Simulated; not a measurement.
```yaml
crystal:
  lattice:
    - [3.77076, 0.00000, 0.00000]
    - [-1.88538, 3.26557, 0.00000]
    - [0.00000, 0.00000, 24.38585]
  atoms:
    - { symbol: La, position: [0.00000, 0.00000, 0.00000] }
    - { symbol: La, position: [0.66667, 0.33333, 0.12411] }
    - { symbol: La, position: [0.33333, 0.66667, 0.24804] }
    - { symbol: La, position: [0.66667, 0.33333, 0.37408] }
    - { symbol: La, position: [0.33333, 0.66667, 0.50000] }
    - { symbol: La, position: [0.66667, 0.33333, 0.62592] }
    - { symbol: La, position: [0.33333, 0.66667, 0.75196] }
    - { symbol: La, position: [0.66667, 0.33333, 0.87589] }
```

Calculation: PBE (plane waves to 420 eV, PAW). No spin–orbit coupling. Its k-point mesh 27×27×6, Fermi–Dirac width 0.1 eV.

Which polytype is this, and how does it compare with the cubic form?

La 8H (hchhhhhc), stacking ACBCBCBC, hexagonality 75 %, space group P-6m2 (a stacking that need not occur in nature); +11 meV/atom against 3C, layer spacing over a = 0.8084 (ideal 0.8165).
